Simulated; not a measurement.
Functionals compared on the (111) surface of silicon (Cl on every top atom; a constructed slab, bottom: 1 F on 1 bottom sites), in the program (plane waves, PAW). The structure was relaxed with PBE; the other rows are single points on it. Cutoff 420 eV (500 eV for r2SCAN).

Set-up: 40 atoms, 13.9 Å thick at the start with caps and adatoms (thin: gaps and levels are the slab's own); mesh 3x3x1; 0.01 eV smearing; dipole correction on; 20 atoms held, the rest relaxed; start symmetry kept, larger cells not searched; no spin, no spin-orbit, no U. These notes are the PBE run's.

```csv
functional,gap of the slab on its k-mesh (eV),highest filled level below the top vacuum level (eV)
PBE,0.82,5.67
RPBE,0.89,5.62
r2SCAN,1.03,5.88
```

The program is a first-principles code.
